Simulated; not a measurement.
Defect: N vacancy in beta Ge3N4, charge state +1. The step: a nearby N atom hops onto the vacant site (strongly reconstructed ends); the atom moves 3.00 Å along (0.33, 0.30, -0.50) of the unit cell; at the end one Ge stands off the lattice site; the moving atom starts with neighbours 2 Ge at 1.86, Ge at 1.89 Å and ends with 2 Ge at 1.85, Ge at 1.86 Å. A PBE band (plane-wave PAW, one k-point at (0.250, 0.250, 0.250), 84 host sites, 62 SCF runs with any check of the saddle's order, static, no finite-size correction) gives a forward barrier of 3.40 eV. The saddle point's order was not checked. The charge state is imposed; whether it is stable for some Fermi level was not computed. Forms of the defect that were not tried may lie lower. The start lies 0.16 eV above the lowest site run (PBE).

Single points at the band's start and saddle point can refine it. Rough cost of one point, in units of the band's mean SCF on the same machine:

```
Level                                                     Cost of one point
--------------------------------------------------------  -----------------
PBE, a 2×2×2 k-point mesh shifted by half a step along c            about 4
r2SCAN at 500 eV, one k-point at (0.250, 0.250, 0.250)              about 2
```

Task: Which of these move the barrier by more than 0.1 eV, and how far does each move it?

Result: PBE, a 2×2×2 k-point mesh shifted by half a step along c: -0.01 eV; r2SCAN at 500 eV, one k-point at (0.250, 0.250, 0.250): +0.55 eV. Each functional is compared with PBE at the same k-points.

The program is a first-principles code.
